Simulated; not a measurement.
**OH on monolayer 1H MoS2, one in a 3x3 cell, started at the site 'bridge S-S (span 3.2 Å)'**

Computed with PBE (plane waves to 420 eV, PAW).

Slab: 29 atoms; k 2x2x1, smearing 0.01 eV, dipole-corrected; 1 atoms held, the rest relaxed; no symmetry held; spin-polarised, ending with about 1.0 μB a cell; orders that need a larger cell were not tried, no spin-orbit, no U, no dispersion correction. At the end it is bonded to S. In PBE it is, or lies within 0.03 eV of, the lowest of the starts that converged.

```
Quantity                                                                                                                       Result
--------------------------------------------------------------------------------------  ---------------------------------------------
adsorption energy against H2O(g) − ½ H2(g)                                                                                    2.48 eV
change of the step from the bottom to the top vacuum level, against the clean slab                                           -0.10 eV
energy released by relaxation                                                                                                 3.31 eV
height of the binding atom over the mean of the host atoms within 0.3 Å of the top one                                        1.761 Å
magnetic moment of the cell                                                                                                   1.00 μB
nearest host atoms of the binding atom                                                          S at 1.86 Å, S at 3.12 Å, S at 3.37 Å
largest move of a host atom                                                                                                    0.03 Å
note                                                                                    the adsorbate left its starting site by 1.3 Å
cost                                                                                           about 40 core-minutes (a rough figure)
```

A negative adsorption energy means that the adsorbate is more stable on the surface than in its reference.
